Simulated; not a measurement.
Start of a relaxation of fcc Pd (1 1 1) on wurtzite GaN (0 0 1) (film strained to the substrate, faces as cut), prepared with a machine-learned potential:

```
CELL_PARAMETERS angstrom
      5.57456     0.00000     0.00559
     -2.78728     4.82771     0.00695
      0.02688    -0.48232    25.54969
ATOMIC_POSITIONS crystal
  Ga 0.03849 0.37006 0.03666
  Ga 0.36908 0.04692 0.03482
  Ga 0.63455 0.61837 0.03565
  Ga 0.34397 0.35074 0.14410
  Ga 0.67712 0.01726 0.14325
  Ga 0.01150 0.68663 0.14333
  N  0.01114 0.35010 0.11993
  N  0.34426 0.01760 0.11943
  N  0.67538 0.68109 0.12062
  N  0.34547 0.35696 0.22090
  N  0.67911 0.02453 0.22042
  N  0.01309 0.69129 0.22043
  Ga 0.01260 0.35964 0.24606
  Ga 0.34652 0.02574 0.24615
  Ga 0.68052 0.69366 0.24590
  Ga 0.34870 0.36741 0.34820
  Ga 0.68169 0.03385 0.34828
  Ga 0.01518 0.70077 0.34833
  N  0.01427 0.36530 0.32260
  N  0.34777 0.03165 0.32261
  N  0.68134 0.69871 0.32246
  N  0.35009 0.37188 0.42462
  N  0.68184 0.03874 0.42473
  N  0.01668 0.70539 0.42480
  Ga 0.01730 0.37315 0.45011
  Ga 0.34982 0.04117 0.45075
  Ga 0.68385 0.70800 0.45019
  Ga 0.35546 0.38561 0.55457
  Ga 0.68170 0.04772 0.55384
  Ga 0.01754 0.70609 0.55295
  N  0.01777 0.37331 0.52603
  N  0.34721 0.04517 0.52708
  N  0.68733 0.71422 0.52577
  N  0.42169 0.46898 0.62686
  N  0.64361 0.05899 0.62826
  N  0.01876 0.64851 0.62704
  Pd 0.80278 0.35337 0.68387
  Pd 0.25168 0.26703 0.68925
  Pd 0.79001 0.81109 0.65109
  Pd 0.32758 0.81717 0.67920
  Pd 0.09947 0.94581 0.77496
  Pd 0.61072 0.95712 0.77185
  Pd 0.10687 0.45923 0.77700
  Pd 0.60144 0.45180 0.77662
  Pd 0.43871 0.62539 0.86429
  Pd 0.93281 0.62136 0.86541
  Pd 0.43230 0.11843 0.86480
  Pd 0.93662 0.12879 0.86358
  Pd 0.75154 0.29313 0.96015
  Pd 0.26901 0.29284 0.95904
  Pd 0.77939 0.81412 0.95211
  Pd 0.25926 0.77336 0.95626
```

Method: PBE (plane waves to 420 eV, PAW). Scalar-relativistic, without spin–orbit coupling; the runs are not spin-polarised. Its k-point mesh 6×6×1, Fermi–Dirac width 0.05 eV.

Held fixed: cell quantities a, b, gamma; free forces relaxed under 0.04 eV/Å.

Problem. What does it relax into, and how much energy is released?

Solution. The energy falls by 0.974 eV, and the end has space group P1.

```
CELL_PARAMETERS angstrom
      5.57441    -0.00022     0.04203
     -2.78737     4.82760     0.02696
      0.19418    -0.27944    25.31772
ATOMIC_POSITIONS crystal
  Ga 0.06016 0.40351 0.03684
  Ga 0.37615 0.04608 0.03595
  Ga 0.67480 0.62679 0.03508
  Ga 0.36237 0.35969 0.14054
  Ga 0.69650 0.02520 0.13807
  Ga 0.02878 0.69411 0.13986
  N  0.03358 0.36245 0.11421
  N  0.36355 0.02738 0.11380
  N  0.69596 0.68849 0.11289
  N  0.35755 0.36020 0.21770
  N  0.69092 0.02617 0.21622
  N  0.02390 0.69390 0.21728
  Ga 0.02113 0.35936 0.24308
  Ga 0.35670 0.02664 0.24315
  Ga 0.68927 0.69466 0.24334
  Ga 0.34859 0.36063 0.34683
  Ga 0.68180 0.02765 0.34700
  Ga 0.01564 0.69377 0.34678
  N  0.01665 0.36007 0.32062
  N  0.35073 0.02719 0.32066
  N  0.68390 0.69438 0.32084
  N  0.34386 0.36148 0.42443
  N  0.67604 0.02821 0.42446
  N  0.01068 0.69367 0.42426
  Ga 0.00830 0.36025 0.45067
  Ga 0.34018 0.02753 0.45068
  Ga 0.67696 0.69608 0.45033
  Ga 0.34083 0.36814 0.55394
  Ga 0.66335 0.02901 0.55411
  Ga 0.00215 0.69039 0.55467
  N  0.00288 0.35822 0.52844
  N  0.33237 0.02785 0.52845
  N  0.67603 0.70065 0.52751
  N  0.41662 0.43850 0.62755
  N  0.62704 0.02423 0.63151
  N  0.99814 0.65670 0.63222
  Pd 0.80368 0.32958 0.68358
  Pd 0.24455 0.27848 0.69252
  Pd 0.74450 0.77500 0.66147
  Pd 0.30149 0.83680 0.68423
  Pd 0.10244 0.97107 0.77728
  Pd 0.61294 0.98118 0.77391
  Pd 0.10978 0.48294 0.77700
  Pd 0.60943 0.47878 0.77612
  Pd 0.43643 0.64057 0.86594
  Pd 0.93360 0.63787 0.86659
  Pd 0.43477 0.13844 0.86836
  Pd 0.93962 0.15053 0.86659
  Pd 0.74610 0.29425 0.96474
  Pd 0.27045 0.29531 0.96408
  Pd 0.77225 0.82341 0.95212
  Pd 0.24652 0.77178 0.95867
```
